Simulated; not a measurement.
The reference is MgO in the rock salt structure (space group Fm-3m, No. 225; a = 4.204 Å).

The values are results of Kohn–Sham DFT with the r2SCAN functional, run with PAW and 500 eV plane waves, no spin-orbit coupling, not measurements.

For the base:

```
Property                             Value
-----------------------------  -----------
Band gap                           5.68 eV
Lattice parameter a                4.204 Å
Width of the top valence band      1.78 eV
Gap character                  direct at Γ
```

It is then changed as follows: full substitution Mg → Ba, then cell and atoms are relaxed.

What happens to the band gap?

The band gap decreases by 3.308 eV (5.68 eV → 2.38 eV).

How does this affect the lattice parameter a?

The lattice parameter a increases by 1.340 Å to 5.544 Å.

Predict the new width of the top valence band.

The width of the top valence band decreases by 0.30 eV to 1.48 eV.

Estimate the effect on the gap character.

The gap character changes from direct at Γ to direct at X.

No phonon test of stability was made.
